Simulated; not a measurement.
(GaAs)1/(CuI)19 zinc blende (110) superlattice on CuI

A (110) superlattice of 1 layers of GaAs and 19 of CuI (both in the zinc blende type), in-plane lattice that of CuI; the cell holds Ga1As1Cu19I19.

Level of theory: PBE (plane waves to 420 eV, PAW). No spin–orbit coupling; PBE gaps are too small against experiment; with elements this heavy it can move edges by tenths of an eV. Its k-point mesh 7×5×1, Fermi–Dirac width 0.01 eV.

- period: 43.00 Å
- in-plane lattice vector: 4.299 Å
- strain of bulk GaAs held on this lattice, in plane and along the normal: +5.82 %, then -2.12 %
- PBE gap of the superlattice over the mesh and listed points off it: 0.58 eV

```yaml
crystal:
  lattice:
    - [4.29921, 0.00000, 0.00000]
    - [0.00000, 6.08000, 0.00000]
    - [0.00000, 0.00000, 42.99839]
  atoms:
    - { symbol: Ga, position: [0.00000, 0.06170, 0.00000] }
    - { symbol: As, position: [0.50000, 0.26693, 0.00000] }
    - { symbol: Cu, position: [0.50000, 0.47259, 0.04598] }
    - { symbol: I, position: [0.00000, 0.74271, 0.05048] }
    - { symbol: Cu, position: [0.00000, 0.00012, 0.10000] }
    - { symbol: I, position: [0.50000, 0.25027, 0.10002] }
    - { symbol: Cu, position: [0.50000, 0.49876, 0.15004] }
    - { symbol: I, position: [0.00000, 0.74943, 0.14998] }
    - { symbol: Cu, position: [0.00000, 0.99952, 0.19998] }
    - { symbol: I, position: [0.50000, 0.24951, 0.20009] }
    - { symbol: Cu, position: [0.50000, 0.49966, 0.25005] }
    - { symbol: I, position: [0.00000, 0.74968, 0.25001] }
    - { symbol: Cu, position: [0.00000, 0.99971, 0.29999] }
    - { symbol: I, position: [0.50000, 0.24973, 0.30004] }
    - { symbol: Cu, position: [0.50000, 0.49981, 0.35001] }
    - { symbol: I, position: [0.00000, 0.74983, 0.35001] }
    - { symbol: Cu, position: [0.00000, 0.99983, 0.40000] }
    - { symbol: I, position: [0.50000, 0.24986, 0.40001] }
    - { symbol: Cu, position: [0.50000, 0.49987, 0.45000] }
    - { symbol: I, position: [0.00000, 0.74990, 0.45000] }
    - { symbol: Cu, position: [0.00000, 0.99987, 0.50000] }
    - { symbol: I, position: [0.50000, 0.24991, 0.50000] }
    - { symbol: Cu, position: [0.50000, 0.49987, 0.55000] }
    - { symbol: I, position: [0.00000, 0.74990, 0.55000] }
    - { symbol: Cu, position: [0.00000, 0.99983, 0.60000] }
    - { symbol: I, position: [0.50000, 0.24986, 0.59999] }
    - { symbol: Cu, position: [0.50000, 0.49981, 0.64999] }
    - { symbol: I, position: [0.00000, 0.74983, 0.64999] }
    - { symbol: Cu, position: [0.00000, 0.99971, 0.70001] }
    - { symbol: I, position: [0.50000, 0.24973, 0.69996] }
    - { symbol: Cu, position: [0.50000, 0.49966, 0.74995] }
    - { symbol: I, position: [0.00000, 0.74968, 0.74999] }
    - { symbol: Cu, position: [0.00000, 0.99952, 0.80002] }
    - { symbol: I, position: [0.50000, 0.24951, 0.79991] }
    - { symbol: Cu, position: [0.50000, 0.49876, 0.84996] }
    - { symbol: I, position: [0.00000, 0.74943, 0.85002] }
    - { symbol: Cu, position: [0.00000, 0.00012, 0.90000] }
    - { symbol: I, position: [0.50000, 0.25027, 0.89998] }
    - { symbol: Cu, position: [0.50000, 0.47259, 0.95402] }
    - { symbol: I, position: [0.00000, 0.74271, 0.94952] }
```
